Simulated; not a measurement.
System: 1T (CdI2-type) VI2. Method: r²SCAN0 (plane waves, PAW).

Run with plane-wave cutoff 520 eV, 6×6×4 k mesh (along the axes of the cell as run), Fermi–Dirac smearing 0.01 eV, spin-polarised start, scalar-relativistic PAW data made under PBE.

Cell (relaxed at this level):

```yaml
crystal:
  lattice:
    - [4.12218, 0.00000, 0.00000]
    - [-2.06109, 3.56991, 0.00000]
    - [0.00000, 0.00000, 7.03844]
  atoms:
    - { symbol: V, position: [0.00000, 0.00000, 0.00000] }
    - { symbol: I, position: [0.33333, 0.66667, 0.22856] }
    - { symbol: I, position: [0.66667, 0.33333, 0.77144] }
```

Task: Predict the band gap, smallest direct gap on the k points sampled and Γ–Γ gap.

Result: 
band gap: 5.10 eV
smallest direct gap on the k points sampled: 5.13 eV
Γ–Γ gap: 5.85 eV

Note: the magnetic order (ferromagnetic, 3 μB per formula unit) was assumed, not searched for or taken from measurement; the cell comes from a level without a dispersion term, which matters for the spacing of layers, chains or molecules; the relaxation could not lower the start's symmetry, so the cell can be a saddle point above a distorted one; the cell has widely spaced layers and the level no dispersion term, so their spacing and the moduli can rest on weak binding.

Spin–orbit coupling is not included; with these elements it can move the gap by several tenths of an eV or more.

Static lattice: no zero-point or thermal effects.

The result took around 3 core-hours (rough).
